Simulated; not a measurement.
The reference is SnTe in the rock salt structure (space group Fm-3m, No. 225; a = 6.409 Å). Axes: x, y, z lie along the cube axes.

Computed with PBE, PAW, 420 eV (no spin-orbit coupling).

Strains are applied to the cell and any free atomic positions relax; under biaxial strain the out-of-plane vector relaxes too.

One change was made to it. Results:

```json
[
 {"quantity": "energy relative to the base (free energy F)", "base": "0 meV/atom", "after": "+11 meV/atom"},
 {"quantity": "volume per atom", "base": "32.91 Å³", "after": "31.64 Å³"}
]
```

Question: Which of these changes matches the shifts?
A. biaxial strain −0.50 %, plane normal [001], relaxed out of plane
B. biaxial strain −2.00 %, plane normal [001], relaxed out of plane
C. biaxial strain +3.00 %, plane normal [001], relaxed out of plane
D. biaxial strain +2.00 %, plane normal [001], relaxed out of plane
E. biaxial strain −1.00 %, plane normal [001], relaxed out of plane

Answer: B, biaxial strain −2.00 %, plane normal [001], relaxed out of plane. For comparison, the energy relative to the base in the other runs: biaxial strain +3.00 %, plane normal [001], relaxed out of plane gives +19 meV/atom; biaxial strain −1.00 %, plane normal [001], relaxed out of plane gives +2.5 meV/atom; biaxial strain −0.50 %, plane normal [001], relaxed out of plane gives +0.6 meV/atom; biaxial strain +2.00 %, plane normal [001], relaxed out of plane gives +9.0 meV/atom.

Stability against distortions was not tested. The final runs are not spin-polarised.
